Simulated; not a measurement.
Base system: WS2 (space group P6_3/mmc, No. 194; a = 3.154 Å, c = 12.141 Å; layered, stacked along the Cartesian z axis). Axes: x lies along a and z along c of the hexagonal cell.

The values are results of PBE-D3(BJ), no SOC, not measurements.

Strains are applied to the cell and any free atomic positions relax.

One change was made to it. Results:

```json
[
 {"quantity": "valence-band top at Γ (three highest levels, from the VBM)", "base": "0.00, -1.30, -1.42 eV", "after": "0.00, -1.19, -1.54 eV"},
 {"quantity": "band gap", "base": "0.88 eV", "after": "1.01 eV"}
]
```

Problem. Which of these changes matches the shifts?
(A) uniaxial strain ε_zz = +0.60 %
(B) uniaxial strain ε_zz = +1.20 %
(C) uniaxial strain ε_zz = +2.40 %

Solution. C, uniaxial strain ε_zz = +2.40 %. For comparison, the band gap in the other runs: uniaxial strain ε_zz = +1.20 % gives 0.95 eV; uniaxial strain ε_zz = +0.60 % gives 0.92 eV.

Spin-orbit coupling, missing from the scalar runs, can matter with W. Stability against distortions was not tested.
